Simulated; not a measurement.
This input is the reference run, Bi₂Te₃ in the Bi2Te3 type structure (space group R-3m, No. 166), computed with PBE-D3(BJ), without spin-orbit coupling:

Input:
```yaml
crystal:
  lattice:
    - [2.1935606093, 1.2664528083, 10.0952713722]
    - [-2.1935606093, 1.2664528083, 10.0952713722]
    - [0, -2.5329056165, 10.0952713722]
  atoms:
    - { symbol: Bi, position: [0.4001457398, 0.4001457398, 0.4001457398] }
    - { symbol: Bi, position: [0.5998542602, 0.5998542602, 0.5998542602] }
    - { symbol: Te, position: [0, 0, 0] }
    - { symbol: Te, position: [0.2093460501, 0.2093460501, 0.2093460501] }
    - { symbol: Te, position: [0.7906539499, 0.7906539499, 0.7906539499] }
basis: { ecutwfc: 420, ecutrho_ratio: 4, xc_grid: 2, fft_grid_basis: typed }
kpoints: { mp_grid: { grid: [9, 9, 9] } }
hamiltonian:
  xc: pbe
  dispersion: d3bj
  pseudopotentials: { kind: paw }
scf: { occupations: { method: fermi_dirac, width: 0.05 }, convergence: { dr2_threshold: 0.0000000005 } }
output: { forces: true, stress: true }
```

Problem. Write the input for this change: a free-standing slab of 2 layers (10 atoms, 5 a layer) is cut normal to the stacking axis, with 15 Å of vacuum and the in-plane cell relaxed.

Solution. 
Input:
```yaml
crystal:
  lattice:
    - [4.3871212186, 0, 0]
    - [2.1935606093, 3.7993584248, 0]
    - [0, 0, 32.6053829978]
  atoms:
    - { symbol: Te, position: [0.6666666667, 0.1666666667, 0.2300233676] }
    - { symbol: Bi, position: [1, 0.5, 0.2831307852] }
    - { symbol: Te, position: [0.3333333333, -0.1666666667, 0.3451901121] }
    - { symbol: Bi, position: [0.6666666667, 0.1666666667, 0.407249439] }
    - { symbol: Te, position: [1, 0.5, 0.4603568566] }
    - { symbol: Te, position: [1.3333333333, -0.1666666667, 0.5396431434] }
    - { symbol: Bi, position: [1.6666666667, 0.1666666667, 0.592750561] }
    - { symbol: Te, position: [1, -0.5, 0.6548098879] }
    - { symbol: Bi, position: [1.3333333333, -0.1666666667, 0.7168692148] }
    - { symbol: Te, position: [1.6666666667, 0.1666666667, 0.7699766324] }
basis: { ecutwfc: 420, ecutrho_ratio: 4, xc_grid: 2, fft_grid_basis: typed }
kpoints: { mp_grid: { grid: [9, 9, 1] } }
hamiltonian:
  xc: pbe
  dispersion: d3bj
  pseudopotentials: { kind: paw }
scf: { occupations: { method: fermi_dirac, width: 0.05 } }
relax: { f_tol: 0.01, max_steps: 60, cell: { stress_tol: 0.02, fix: [c, alpha, beta] } }
output: { forces: true, stress: true }
checkpoint: { write: state.ck, write_every: 1000 }
```
This is the input that was run; other choices of cell and start would serve too.

Whether these cells are dynamically stable was not tested.
